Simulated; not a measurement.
**Stacking variants in SiTe2**

The reference is SiTe₂ in the CdI2 type structure (space group P-3m1, No. 164; a model cell; layered, stacked along the Cartesian z axis).

```cif
data_SiTe2
_chemical_formula_sum 'Si1 Te2'
_space_group_name_H-M_alt 'P-3m1'
_space_group_IT_number 164
_space_group_name_Hall '-P 3 2"'
_cell_length_a 3.74842
_cell_length_b 3.74842
_cell_length_c 6.49881
_cell_angle_alpha 90.000
_cell_angle_beta 90.000
_cell_angle_gamma 120.000
loop_
_atom_site_label
_atom_site_type_symbol
_atom_site_symmetry_multiplicity
_atom_site_Wyckoff_symbol
_atom_site_fract_x
_atom_site_fract_y
_atom_site_fract_z
_atom_site_occupancy
Si1 Si 1 a 0.00000 0.00000 0.00000 1
Te1 Te 2 d 0.33333 0.66667 0.25132 1
```

Each stacking is fully relaxed; a/√3 is a third of the long diagonal of a hexagonal layer's cell, and shifts in brackets are in units of the in-plane vectors.

Levels (PAW): PBE-D3(BJ) (420 eV, spin-orbit coupling left out); r2SCAN+rVV10 (500 eV, without spin-orbit coupling).

The base cell above is that of PBE-D3(BJ); each level relaxes its own structures.

| case | volume per atom, PBE-D3(BJ) | volume per atom, r2SCAN+rVV10 |
|---|---|---|
| one layer a cell, next layer shifted by a/√3 the other way, start R-3m | 28.89 Å³ | 30.29 Å³ |
| two layers a cell, second shifted by a/√3 one way, start P-3m1 | 27.71 Å³ | (withheld) |
| two layers a cell, second turned by 180° and not shifted, start P6_3/mmc | 29.03 Å³ | (withheld) |

Q: Complete the table.

A: 
- two layers a cell, second shifted by a/√3 one way, start P-3m1, volume per atom, r2SCAN+rVV10: 29.19 Å³
- two layers a cell, second turned by 180° and not shifted, start P6_3/mmc, volume per atom, r2SCAN+rVV10: 30.39 Å³

PBE-D3(BJ) lies below r2SCAN+rVV10 in every row, by 1.36 Å³ to 1.48 Å³. They put the cases in the same order.

No phonon test of stability was made. The final runs are not spin-polarised.
